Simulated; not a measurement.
**rutile TiO2 (0 0 1) on zinc-blende InSb (0 0 1) (film strained to the substrate, faces as cut)**

A periodic stack without vacuum, rutile TiO2 (0 0 1) on zinc-blende InSb (0 0 1) (film strained to the substrate, faces as cut): substrate slab In4Sb4, film Ti8O16, surface cells [[1, 0], [1, 1]] and [[0, 1], [-1, 0]], film strained by +1.1 and +1.1 %, faces Sb/In and OTi/OTi as cut (like faces can put a slab off its formula).

The start was prepared with a machine-learned potential, and the result is one local minimum, with the in-plane cell held and forces under 0.04 eV/Å; the film can end far from its bulk form.

These are PBE (plane waves to 420 eV, PAW) values and carry that method's errors. No spin–orbit coupling; the runs are not spin-polarised. Its k-point mesh 5×5×1, Fermi–Dirac width 0.05 eV.

* **interface area**: 22.0 Å²
* **period**: 24.84 Å
* **gaps between the outermost planes at the two interfaces**: 2.14 and 2.31 Å
* **In–Ti contacts across the interfaces within 1.22 times the sum of covalent radii**: 2, mean 3.52 Å
* **In–O contacts across the interfaces within 1.22 times the sum of covalent radii**: 2, mean 2.42 Å
* **Sb–Ti contacts across the interfaces within 1.22 times the sum of covalent radii**: 2, mean 3.02 Å
* **two interfaces**: unlike, so that offsets are their mean

```
CELL_PARAMETERS angstrom
      4.69168     0.00315     0.12859
      0.00194     4.68993    -0.18288
      1.49667    -0.64667    24.93432
ATOMIC_POSITIONS crystal
  In 0.90423 0.87393 0.22940
  In 0.50631 0.62634 0.06795
  In 0.18351 0.94730 0.46458
  In 0.28000 0.41987 0.36522
  Sb 0.73518 0.35793 0.16920
  Sb 0.07372 0.12615 0.07501
  Sb 0.74609 0.42845 0.43917
  Sb 0.36169 0.89663 0.29835
  Ti 0.15937 0.05781 0.60089
  Ti 0.67467 0.53886 0.56197
  O  0.45129 0.75774 0.61099
  O  0.97261 0.82768 0.55059
  O  0.37975 0.24745 0.55150
  O  0.84580 0.35636 0.61129
  Ti 0.09090 0.09431 0.72291
  Ti 0.61237 0.58196 0.68008
  O  0.39150 0.79518 0.73129
  O  0.91999 0.87850 0.67118
  O  0.31386 0.27407 0.67048
  O  0.78508 0.40082 0.73144
  Ti 0.03867 0.13496 0.84262
  Ti 0.55803 0.61955 0.80022
  O  0.33522 0.83697 0.85162
  O  0.86467 0.92176 0.79090
  O  0.25817 0.31528 0.79103
  O  0.73120 0.44171 0.85171
  Ti 0.97839 0.18228 0.96011
  Ti 0.49810 0.66684 0.92306
  O  0.26659 0.89051 0.96895
  O  0.80165 0.96356 0.91109
  O  0.20289 0.36270 0.91102
  O  0.68169 0.47813 0.97500
```
